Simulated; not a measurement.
Te_Cd in zinc-blende CdTe (start: the Cd site; 64-site cell, 2×2×2 shifted sampling), charge +1. Level of theory: PBE, PAW (plane waves to 420 eV).

total energy of the defect cell: -486261.1453 eV
total energy of the perfect cell: -487530.8562 eV
μ(Te) in trigonal Te, atoms added +1: -6979.9583 eV
μ(Cd) in hcp Cd, atoms added −1: -8254.4518 eV
Δμ(Te), Te-rich: 0.000 eV
Δμ(Cd), Te-rich: -0.928 eV
valence-band maximum on the cell's zero: 6.591 eV
image correction with alignment: 0.126 eV
Fermi level above the maximum: 0.50 eV

### Question
Work out the formation energy.

### Answer
E_f = E(defect) − E(perfect) − Σ n μ + q (E_VBM + E_F) + E_corr = 1269.711 − (1275.422) + (7.091) + (0.126) = 1.51 eV.
